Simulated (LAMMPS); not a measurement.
Film growth with the substrate temperature varied; first case: 160 Cd and 160 Te atoms arriving one at a time, 3 ps apart with 0.2 eV each, on 1053 Å² of the (001) face of CdTe (zinc blende) held at 270 K.

Model: classical MD, pair style sw, file CdTeZnSeHgS0.sw (LAMMPS).

```json
[
 {"T (K)": "270", "crystalline share": "0.34", "film": "partly crystalline", "roughness": "2.0 Å", "height": "11 Å", "below the old surface": "2 of 320"},
 {"T (K)": "470", "crystalline share": "0.92", "film": "crystalline", "roughness": "1.6 Å", "height": "11 Å", "below the old surface": "3 of 317"},
 {"T (K)": "680", "crystalline share": "1.0", "film": "crystalline", "roughness": "1.8 Å", "height": "10 Å", "below the old surface": "6 of 317"},
 {"T (K)": "880", "crystalline share": "1.0", "film": "crystalline", "roughness": "1.6 Å", "height": "10 Å", "below the old surface": "7 of 315"}
]
```

Caution: growth rates of MD are many orders above those of real deposition.

Caution: the face is polar, and the substrate isn't the same in all runs: at 680 and 880 K it has one more layer of Te than at 270 and 470 K, so the species on top may differ too, and not every difference between these pairs need come from temperature.
